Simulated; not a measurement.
**Generalised stacking-fault line: Pt (fcc), {110} plane, cut in the gap of 1.40 Å, slip along 1/2<110>**

Computed with PBE (plane waves to 420 eV, PAW).

One fault in a tilted periodic cell of 10 layers (14.043 Å high, held); atoms relax along the normal alone, which with the held height raises the peaks somewhat. Slip vector 2.809 Å long. k-points: Γ-centred 10×14×3 mesh; occupations: Fermi-Dirac, 0.10 eV; spin polarisation not allowed. Scalar-relativistic, no spin-orbit coupling.

```
fraction of slip  γ (mJ/m²)
----------------  ---------
0.000                     0
0.083                    75
0.167                   250
0.250                   431
0.333                   558
0.417                   624
0.500                   643
0.583                   622
0.667                   556
0.750                   430
0.833                   250
0.917                    75
```

```json
{
  "highest_fault_energy_on_the_line": "643 mJ/m² at 0.50 of the slip",
  "inner minima (faults that can rest on this line)": "none on the points computed",
  "steepest rise (ideal shear stress of rigid slip, from neighbouring points)": "7.7 GPa",
  "pressure_of_the_held_cell_at_the_peak": "2.84 GPa"
}
```
